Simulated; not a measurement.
Start from AlN in the rock salt structure (space group Fm-3m, No. 225; a = 4.045 Å; a model cell, its experimental status unchecked). Axes: x, y, z lie along the cube axes.

Levels (PAW): PBEsol (420 eV, no SOC); r2SCAN (500 eV, no SOC).

Its gap is 4.55 eV with PBEsol and 5.47 eV with r2SCAN.

It is then changed as follows: the cell is stretched by 0.68 % along z with no lateral relaxation; the atoms relax in the strained cell.

With PBEsol the gap becomes 4.43 eV.

If the r2SCAN correction stayed the same, what would the r2SCAN gap be, and what does the r2SCAN run give?

A rigid correction of +0.92 eV gives 5.35 eV. The r2SCAN run gives 5.34 eV, so the two effects roughly add.

Single points use the geometry relaxed with PBEsol. No phonon test of stability was made. The base started in P3_121 and relaxed to Fm-3m at this level. This is not the structure that AlN has at room temperature and ambient pressure.
